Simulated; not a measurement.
# rocksalt LiF (Fm-3m) under uniaxial stress along [001]

Cell and atoms are relaxed with PBEsol to each stress (compression positive); bands and masses by r2SCAN, rigid bands (plane waves, PAW, scalar-relativistic). Strains are changes of length against the unloaded cell.

```cif
data_F4Li4
_chemical_formula_sum 'Li4 F4'
_space_group_name_H-M_alt 'Fm-3m'
_space_group_IT_number 225
_space_group_name_Hall '-F 4 2 3'
_cell_length_a 4.00789
_cell_length_b 4.00789
_cell_length_c 4.00789
_cell_angle_alpha 90.000
_cell_angle_beta 90.000
_cell_angle_gamma 90.000
loop_
_atom_site_label
_atom_site_type_symbol
_atom_site_symmetry_multiplicity
_atom_site_Wyckoff_symbol
_atom_site_fract_x
_atom_site_fract_y
_atom_site_fract_z
_atom_site_occupancy
Li1 Li 4 a 0.00000 0.00000 0.00000 1
F1 F 4 b 0.50000 0.50000 0.50000 1
```
(The calculation used a cell of 2 atoms; values per cell refer to that cell.)

```json
[
 {"stress (GPa)": "-3.60", "strain [001] (%)": "4.69", "strain [100] (%)": "-1.12", "gap (eV)": "9.902", "mₑ* [001]": "0.85", "mₑ* [100]": "0.88", "mₕ* [001]": "3.4", "mₕ* [100]": "4.2"},
 {"stress (GPa)": "-1.20", "strain [001] (%)": "1.27", "strain [100] (%)": "-0.33", "gap (eV)": "10.120", "mₑ* [001]": "0.88", "mₑ* [100]": "0.89", "mₕ* [001]": "3.7", "mₕ* [100]": "3.7"},
 {"stress (GPa)": "0", "strain [001] (%)": "0", "strain [100] (%)": "0", "gap (eV)": "10.202", "mₑ* [001]": "0.89", "mₑ* [100]": "0.89", "mₕ* [001]": "3.6", "mₕ* [100]": "3.6"},
 {"stress (GPa)": "1.20", "strain [001] (%)": "-1.11", "strain [100] (%)": "0.30", "gap (eV)": "10.239", "mₑ* [001]": "0.90", "mₑ* [100]": "0.89", "mₕ* [001]": "3.6", "mₕ* [100]": "3.6"},
 {"stress (GPa)": "3.60", "strain [001] (%)": "-2.98", "strain [100] (%)": "0.85", "gap (eV)": "10.289", "mₑ* [001]": "0.90", "mₑ* [100]": "0.89", "mₕ* [001]": "3.8", "mₕ* [100]": "3.6"},
 {"stress (GPa)": "6.00", "strain [001] (%)": "-4.52", "strain [100] (%)": "1.35", "gap (eV)": "10.317", "mₑ* [001]": "0.91", "mₑ* [100]": "0.89", "mₕ* [001]": "3.8", "mₕ* [100]": "3.6"}
]
```

[001] is the direction of the load; [010] strains as [100]. Masses are conductivity masses at 300 K in electron masses.

Q: From the two loads next to zero, find the Young modulus and the ratio of transverse to axial strain.

A: Between -1.20 and 1.20 GPa the strain along [001] changes by -2.38 % and that along [100] by 0.63 %. The modulus is 2.40/0.0238 = 101 GPa and the ratio of the strains 0.26 (PBEsol, atoms relaxed). Along [001] C₁₁ = E(1 − ν)/((1 + ν)(1 − 2ν)) and C₁₂ = C₁₁ν/(1 − ν), which gives C₁₁ ≈ 125 GPa and C₁₂ ≈ 45 GPa.

Q: Is the response still linear at the largest tension?

A: The modulus predicts 3.57 % at -3.60 GPa; the table has 4.69 %, so the crystal is softer there.

Q: How fast does the gap move on either side of zero load?

A: Under tension, (10.120 − 10.202) eV over -1.20 GPa = 68 meV/GPa, or about -6.5 eV per unit strain; under compression, (10.289 − 10.202) eV over 3.60 GPa = 24 meV/GPa, or about -2.9 eV per unit strain. The two slopes part by 44 meV/GPa; gaps are resolved to about 0.01 eV, which allows 11 meV/GPa, so they differ.

Masses are those of dilute carriers in rigid bands with one relaxation time, without polarons. Third decimals of gaps are kept for the arithmetic. Spin-orbit coupling is left out. Every relaxation keeps the rocksalt phase (space group I4/mmm under this load), so a transition, a distortion that breaks the symmetry or fracture can't show.
